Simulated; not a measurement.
Input:

```xyz
2
Lattice="0.0312 3.0554 3.0554 3.0554 0.0312 3.0554 3.0554 3.0554 0.0312" Properties=species:S:1:pos:R:3 pbc="T T T"
Zn     3.0658     3.0658     3.0658
Te     1.5407     1.5407     1.5407
```

These are PBEsol with spin-orbit coupling, rigid bands (plane waves, PAW) values and carry that method's errors. Condition of this run: uniaxial stress along [111] of -1 GPa (compression positive) (the target of the relaxation). Geometry: cell and atoms relaxed with PBEsol, then loaded as said.

Task: What conductivity effective mass do dilute holes have at 300 K?

Result: 0.39 mₑ along each cubic axis, which is also the value from the direction-averaged conductivity. The stress makes the mass anisotropic: holes are much heavier along [111] than across it.

Task: Predict the electron conductivity mass (n e² τ/σ) at 300 K, by direction if it differs.

Result: 0.085 mₑ along each cubic axis, and slightly lighter along [111] than across it.

Task: And the band gap?

Result: 0.89 eV at this level; semilocal functionals usually fall short of the measured gap.

Rigid bands, one relaxation time for all states, no polarons.
